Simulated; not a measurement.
# SrO, response to strain

The reference is SrO in the rock salt structure (space group Fm-3m, No. 225; a = 5.1949 Å). Axes: x, y, z lie along the cube axes.

Strains are applied to the cell and any free atomic positions relax.

Level of theory: PBE, PAW, cutoff 420 eV, no SOC.

Notes on the quantities. energy relative to the base: free energy F; pressure: mean of the normal stresses, compression positive.

```json
[
 {"variant": "base", "band gap": "3.33 eV", "energy relative to the base": "0 meV/atom", "smallest direct gap": "3.42 eV", "pressure": "0.00 GPa"},
 {"variant": "tensor shear ε_xy = +2.00 %", "band gap": "3.27 eV", "energy relative to the base": "+4.8 meV/atom", "smallest direct gap": "3.36 eV", "pressure": "-0.01 GPa"},
 {"variant": "tensor shear ε_xy = +0.57 %", "band gap": "3.31 eV", "energy relative to the base": "+0.4 meV/atom", "smallest direct gap": "3.41 eV", "pressure": "0.00 GPa"},
 {"variant": "tensor shear ε_xy = +0.86 %", "band gap": "3.30 eV", "energy relative to the base": "+0.9 meV/atom", "smallest direct gap": "3.40 eV", "pressure": "0.00 GPa"},
 {"variant": "tensor shear ε_xy = +1.43 %", "band gap": "3.29 eV", "energy relative to the base": "+2.4 meV/atom", "smallest direct gap": "3.38 eV", "pressure": "0.00 GPa"},
 {"variant": "tensor shear ε_xy = +1.71 %", "band gap": "3.28 eV", "energy relative to the base": "+3.5 meV/atom", "smallest direct gap": "3.37 eV", "pressure": "0.00 GPa"}
]
```

No phonon test of stability was made.
